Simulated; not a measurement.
## A computed series for AlRu: response to strain

Start from AlRu in the CsCl type structure (space group Pm-3m, No. 221; a = 2.9770 Å; relaxed with 0.1 eV smearing). Axes: x, y, z lie along the cube axes.

Strains are applied to the cell and any free atomic positions relax; under biaxial strain the out-of-plane vector relaxes too.

The values are results of PBEsol (plane waves to 420 eV, PAW, without spin-orbit coupling), not measurements.

Candidates:
(a) biaxial strain −1.25 %, plane normal [111], relaxed out of plane
(b) biaxial strain +1.25 %, plane normal [111], relaxed out of plane
(c) biaxial strain −0.42 %, plane normal [111], relaxed out of plane
(d) biaxial strain +2.50 %, plane normal [111], relaxed out of plane

Notes on the quantities. in-plane stress: mean in-plane stress (compression positive).

Q: Order them by in-plane stress, lowest first.

A: (d) biaxial strain +2.50 %, plane normal [111], relaxed out of plane (-10.2 GPa), (b) biaxial strain +1.25 %, plane normal [111], relaxed out of plane (-5.4 GPa), (c) biaxial strain −0.42 %, plane normal [111], relaxed out of plane (+1.9 GPa), (a) biaxial strain −1.25 %, plane normal [111], relaxed out of plane (+5.8 GPa)

Stability against distortions was not tested. All final runs are without spin polarisation.

The program is a first-principles code.
